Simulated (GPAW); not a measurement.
Several settings converged on Sn (R-3m, 2 atoms in the cell)

```yaml
crystal:
  lattice:
    - [0.00000, 3.25423, 3.25423]
    - [3.25423, 0.00000, 3.25423]
    - [3.25423, 3.25423, 0.00000]
  atoms:
    - { symbol: Sn, position: [0.00443, 0.00443, 0.00443] }
    - { symbol: Sn, position: [0.25000, 0.25000, 0.25000] }
```

Base method: PBE, GPAW PAW datasets PBE (gpaw-data 1.0.1) (plane waves; GPAW).

Base settings: mode = pw; ecut = 550 eV; xc = PBE; kpts = 3 3 3; mesh shift (steps) = 0 0 0; occupations.name = fermi-dirac; occupations.width = 0.02 eV; nbands = -6; convergence.bands = -4; symmetry.symmorphic = false.

The count of work is k-points × plane waves × bands × iterations; it is no time. 

**The k-point mesh at a smearing width of 0.02 eV**

In this ladder: nbands = -8; convergence.bands = default.

Only quantities that move along the ladder and can be compared are tabulated.

```csv
kpts,free energy less the last step's (meV/atom),pressure (GPa),largest difference of a force vector from the last step's (eV/Å),count of work / last
3 3 3,286.41,4.30,0.267,0.010
4 4 4,95.25,3.04,0.086,0.027
6 6 6,17.15,2.51,0.014,0.066
12 12 12,0.45,2.48,0.009,0.39
17 17 17,0.00,2.46,0.000,1.0
```

Coarsest kpts that holds the pressure within 0.2 GPa of the last step, with all finer ones: 6 6 6, at 0.066 of the last step's count of work; the step before is off by 0.57 GPa.

Coarsest kpts that holds the free energy within 1 meV/atom of the last step, with all finer ones: 12 12 12, at 0.39 of the last step's count of work; the step before is off by 17 meV/atom.

**The width of Gaussian smearing**

In this ladder: kpts = 5 5 5; occupations.name = methfessel-paxton; nbands = -8; convergence.bands = default; occupations.order = 0.

Narrow widths need finer meshes than wide ones, so the last steps can hold mesh noise.

Only quantities that move along the ladder and can be compared are tabulated; pressure and forces are left out, as mesh noise rules them at narrow widths.

| occupations.width | free energy less the last step's (meV/atom) | energy extrapolated to zero width less the last step's (meV/atom) |
|---|---|---|
| 1 eV | -61.40 | 15.67 |
| 0.5 eV | -11.59 | 1.46 |
| 0.3 eV | -3.48 | 0.06 |
| 0.2 eV | -1.33 | -0.28 |
| 0.1 eV | 0.00 | 0.00 |

State of the free energy at the end of the ladder: still drifting one way, by 3.5 meV/atom over the last two steps, so the last step is no safe reference.

Widest occupations.width that holds the energy extrapolated to zero width within 1 meV/atom of the last step, with all finer ones: 0.3 eV; the step before is off by 1.5 meV/atom.

The extrapolation to zero width removes most of the smearing's effect on the energy.

**The SCF threshold**

In this ladder: nbands = -8; convergence.bands = default. Moved along: convergence.density, convergence.eigenstates.

The mesh stays at the base's, so the ladder's end is converged at best in this setting alone.

Only quantities that move along the ladder and can be compared are tabulated.

| convergence.energy | largest difference of a force vector from the last step's (eV/Å) | count of work / last |
|---|---|---|
| 0.004 eV/electron | 0.007 | 0.25 |
| 0.0004 eV/electron | 0.010 | 0.28 |
| 4e-05 eV/electron | 0.000 | 0.38 |
| 4e-06 eV/electron | 0.001 | 0.40 |
| 4e-07 eV/electron | 0.000 | 0.47 |
| 4e-09 eV/electron | 0.000 | 0.60 |
| 4e-12 eV/electron | 0.000 | 1.0 |

Coarsest convergence.energy that holds the forces within 0.005 eV/Å of the last step, with all finer ones: 4e-05 eV/electron, at 0.38 of the last step's count of work; the step before is off by 0.010 eV/Å.

On the base run: the starting cell has typed, rounded lattice constants, without a prior relaxation at this level. Its lattice was rescaled by up to half a per cent. One atom was moved a little off its site on purpose. In the base run, with a pressure of about 4 GPa the cell is away from its equilibrium volume at this level. Without a gap this mesh is coarse (it stands for a supercell whose shortest vector is 14 Å).

Left out of this page: 2 runs of the series outside the window shown, repeating another row's setting, or not comparable; 1 run of the series failed or unconverged.
